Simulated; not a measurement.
**Step by step: surface energy of the Sb(0001) slab, the mean of its two faces**

This concerns the surface energy of the Sb(0001) slab, the mean of its two faces. Reaction: 8 Sb (R-3m) → cell A.

A: a slab of Sb (R-3m) cut along (0001), 8 atoms, hexagonal cell of 4.32 Å (16.2 Å²), symmetry P-3m1 within 0.02 Å, 12.7 Å thick under 16 Å of vacuum, in-plane vectors held at the crystal's; planes from bottom to top: Sb × 8, in four layers with no bond between them; all atoms within 0.5 Å of the crystal's sites, in a cell too small to show a reconstruction; spin state with PBE: run without spin.

Method: PAW, neutral cells at 0 K with nuclei at rest, on structures from PBE+D3(BJ). The program runs with its PAW set soft_1. Space groups of crystals are read within 0.01 Å. The runs are scalar-relativistic, without spin-orbit coupling.

Total energies of the cells in eV, at zero smearing width. They compare only within one column; the weights balance every element.

```json
[
 {"cell": "A: Sb(0001) slab", "atoms": "8", "weight": "+1", "PBE+D3(BJ)": "-51879.45913"},
 {"cell": "Sb (R-3m)", "atoms": "2", "weight": "−4", "PBE+D3(BJ)": "-12970.08071"}
]
```

PBE+D3(BJ): (-51879.45913) − 4 × (-12970.08071) = 0.8637 eV; dividing by 2 × 16.191 Å² and converting at 16.022 J/m² per eV/Å² gives 0.43 J/m².
